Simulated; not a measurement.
Structure of molten Nb₁₆O₄₂Ti (periodic cell): The frame is taken from the liquid, at a set temperature of 2300 K (mean kinetic temperature of the stretch 2352 K), run with the CHGNet potential and a short-range wall. O atoms were pushed apart under 1.9 Å during the dynamics, to hinder bonds among them. The volume is set by the preparation, not predicted. It is a model cell: composition and starting density were chosen by hand, and all elements were melted together. The stretch lasted under a few ps.

```yaml
crystal:
  lattice:
    - [9.50828, 0.00000, 0.00000]
    - [0.00000, 9.50828, 0.00000]
    - [0.00000, 0.00000, 9.50828]
  atoms:
    - { symbol: Nb, position: [0.78491, 0.13796, 0.41272] }
    - { symbol: Nb, position: [0.04492, 0.22986, 0.97931] }
    - { symbol: Nb, position: [0.89824, 0.69590, 0.43054] }
    - { symbol: Nb, position: [0.20120, 0.91810, 0.11848] }
    - { symbol: Nb, position: [0.58501, 0.40833, 0.05373] }
    - { symbol: Nb, position: [0.26018, 0.80124, 0.42403] }
    - { symbol: Nb, position: [0.60989, 0.56389, 0.54432] }
    - { symbol: Nb, position: [0.89970, 0.33603, 0.64923] }
    - { symbol: Nb, position: [0.91881, 0.58015, 0.09717] }
    - { symbol: Nb, position: [0.10506, 0.33879, 0.28397] }
    - { symbol: Nb, position: [0.38543, 0.36852, 0.78689] }
    - { symbol: Nb, position: [0.78855, 0.92241, 0.14336] }
    - { symbol: Nb, position: [0.21422, 0.69511, 0.83170] }
    - { symbol: Nb, position: [0.82312, 0.86849, 0.69316] }
    - { symbol: Nb, position: [0.55549, 0.76483, 0.94027] }
    - { symbol: Nb, position: [0.23440, 0.05909, 0.66208] }
    - { symbol: O, position: [0.96134, 0.36097, 0.82475] }
    - { symbol: O, position: [0.81018, 0.15345, 0.62634] }
    - { symbol: O, position: [0.23763, 0.98325, 0.47580] }
    - { symbol: O, position: [0.33640, 0.80704, 0.96171] }
    - { symbol: O, position: [0.48697, 0.57730, 0.85796] }
    - { symbol: O, position: [0.28628, 0.30793, 0.33733] }
    - { symbol: O, position: [0.04387, 0.65641, 0.96664] }
    - { symbol: O, position: [0.40872, 0.68266, 0.47993] }
    - { symbol: O, position: [0.22954, 0.34741, 0.91104] }
    - { symbol: O, position: [0.69212, 0.99295, 0.29206] }
    - { symbol: O, position: [0.69255, 0.73915, 0.53714] }
    - { symbol: O, position: [0.16676, 0.07456, 0.91283] }
    - { symbol: O, position: [0.59083, 0.92657, 0.06286] }
    - { symbol: O, position: [0.74564, 0.70645, 0.96822] }
    - { symbol: O, position: [0.23408, 0.52116, 0.74757] }
    - { symbol: O, position: [0.52391, 0.59451, 0.10975] }
    - { symbol: O, position: [0.85847, 0.26609, 0.30331] }
    - { symbol: O, position: [0.72437, 0.47126, 0.68553] }
    - { symbol: O, position: [0.22282, 0.85214, 0.72394] }
    - { symbol: O, position: [0.22694, 0.76680, 0.22339] }
    - { symbol: O, position: [0.00666, 0.55427, 0.27104] }
    - { symbol: O, position: [0.99088, 0.38958, 0.48248] }
    - { symbol: O, position: [0.79317, 0.45092, 0.06471] }
    - { symbol: O, position: [0.92455, 0.70375, 0.66912] }
    - { symbol: O, position: [0.57055, 0.24720, 0.18752] }
    - { symbol: O, position: [0.79415, 0.51967, 0.45232] }
    - { symbol: O, position: [0.58103, 0.17682, 0.51599] }
    - { symbol: O, position: [0.07124, 0.40698, 0.09501] }
    - { symbol: O, position: [0.47147, 0.39054, 0.60517] }
    - { symbol: O, position: [0.10949, 0.15450, 0.24326] }
    - { symbol: O, position: [0.09430, 0.71736, 0.49553] }
    - { symbol: O, position: [0.00959, 0.88628, 0.18277] }
    - { symbol: O, position: [0.33552, 0.05115, 0.18935] }
    - { symbol: O, position: [0.63018, 0.84328, 0.76121] }
    - { symbol: O, position: [0.87118, 0.93888, 0.47853] }
    - { symbol: O, position: [0.79500, 0.73379, 0.24145] }
    - { symbol: O, position: [0.88430, 0.11704, 0.03613] }
    - { symbol: O, position: [0.55717, 0.47995, 0.36619] }
    - { symbol: O, position: [0.37330, 0.17357, 0.72067] }
    - { symbol: O, position: [0.92669, 0.93798, 0.82760] }
    - { symbol: O, position: [0.63754, 0.35448, 0.86940] }
    - { symbol: O, position: [0.10338, 0.18668, 0.60525] }
    - { symbol: Ti, position: [0.50494, 0.30397, 0.36849] }
```

Calculation: PBE, scalar-relativistic without spin-orbit coupling (plane waves to 420 eV, PAW). Sampling: the zone centre alone; Fermi-Dirac width 0.1 eV; no spin polarisation.

Question: What static pressure (without the ions' kinetic part) does the frame have on this sampling and cutoff?

Answer: -5.09 GPa

Question: Predict the force on each atom.

Answer: 
| atom | Fx | Fy | Fz |
|---|---|---|---|
| Nb1 | -2.86 | -3.46 | 3.23 |
| Nb2 | -0.22 | -1.90 | -1.28 |
| Nb3 | -2.15 | -1.41 | 0.98 |
| Nb4 | 2.58 | 6.30 | -2.04 |
| Nb5 | 1.66 | 1.88 | -0.24 |
| Nb6 | 1.20 | -5.05 | -0.12 |
| Nb7 | 0.52 | -1.29 | 0.93 |
| Nb8 | -2.45 | 0.70 | -2.26 |
| Nb9 | 0.38 | 3.73 | 0.30 |
| Nb10 | -0.78 | -1.06 | 3.35 |
| Nb11 | 1.47 | 2.72 | -0.49 |
| Nb12 | -0.57 | -0.63 | -1.83 |
| Nb13 | -0.64 | -1.67 | 2.03 |
| Nb14 | -0.27 | 0.50 | -1.04 |
| Nb15 | 2.57 | -1.46 | -0.35 |
| Nb16 | -3.41 | 1.43 | 1.13 |
| O17 | 1.51 | -1.37 | 2.65 |
| O18 | 1.60 | 1.97 | -0.56 |
| O19 | 1.06 | 1.40 | 0.15 |
| O20 | -1.14 | -0.42 | 0.52 |
| O21 | -1.70 | -0.13 | -1.04 |
| O22 | 2.36 | 1.95 | 0.64 |
| O23 | 2.39 | 0.87 | -1.95 |
| O24 | -1.44 | 1.81 | 0.11 |
| O25 | 1.77 | -1.84 | 0.02 |
| O26 | 1.22 | 1.12 | -0.01 |
| O27 | 0.49 | 0.71 | -1.15 |
| O28 | -1.36 | 0.97 | 0.94 |
| O29 | 1.55 | -0.80 | -0.47 |
| O30 | 0.59 | 0.63 | 1.41 |
| O31 | 0.37 | 1.76 | -1.08 |
| O32 | 0.88 | -1.84 | -0.76 |
| O33 | -0.19 | -0.33 | -0.24 |
| O34 | 1.49 | -0.43 | -1.64 |
| O35 | -0.30 | 0.24 | -1.37 |
| O36 | 1.96 | -2.72 | 3.03 |
| O37 | -0.42 | 1.53 | 1.78 |
| O38 | 1.99 | -0.96 | 1.31 |
| O39 | -2.64 | -2.58 | 0.07 |
| O40 | -0.46 | 0.17 | -0.78 |
| O41 | -0.44 | 2.13 | -0.12 |
| O42 | 0.65 | 2.52 | -1.17 |
| O43 | 1.52 | 1.10 | -5.00 |
| O44 | -0.39 | -1.33 | -0.68 |
| O45 | -1.39 | 1.29 | 0.56 |
| O46 | -1.95 | 0.51 | -1.98 |
| O47 | 1.12 | 0.25 | -1.91 |
| O48 | -1.81 | 1.28 | -1.00 |
| O49 | -2.72 | -4.00 | -1.27 |
| O50 | -1.27 | 0.17 | 1.83 |
| O51 | 0.43 | -0.82 | 0.83 |
| O52 | 1.01 | 0.14 | -0.13 |
| O53 | 1.19 | 0.43 | 0.36 |
| O54 | 0.33 | -0.21 | -0.57 |
| O55 | 0.99 | -0.11 | 0.57 |
| O56 | -0.10 | 0.10 | 0.14 |
| O57 | -3.89 | -0.99 | 2.46 |
| O58 | 0.75 | -1.40 | 1.89 |
| Ti59 | -2.64 | -2.09 | 1.28 |
(forces in eV/Å)
